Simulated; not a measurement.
System: Ta3N5 (Cmcm, No. 63). Method: PBE-D3(BJ) (PAW).

Run with plane-wave cutoff 500 eV, scalar-relativistic PAW data made under PBE.

Computed at the level's own relaxed cell.

Problem. Give the computed volume per atom.

Solution. 
* **volume per atom**: 12.79 Å³/atom

Spin–orbit coupling is not included.

It cost roughly 12 core-minutes of CPU time.
